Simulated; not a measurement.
LaSi₂ (I4₁/amd, No. 141) was calculated with PBE-D4 (PAW).

Run with plane-wave cutoff 500 eV, scalar-relativistic PAW data made under PBE.

Computed at the level's own relaxed cell.

**Question.** Predict the equilibrium volume per atom, lattice constant a and c axis length.

**Answer.** 
* **equilibrium volume per atom**: 21.00 Å³/atom
* **lattice constant a**: 4.267 Å
* **c axis length**: 13.835 Å

Spin–orbit coupling is not included.

Static lattice: no zero-point or thermal effects.
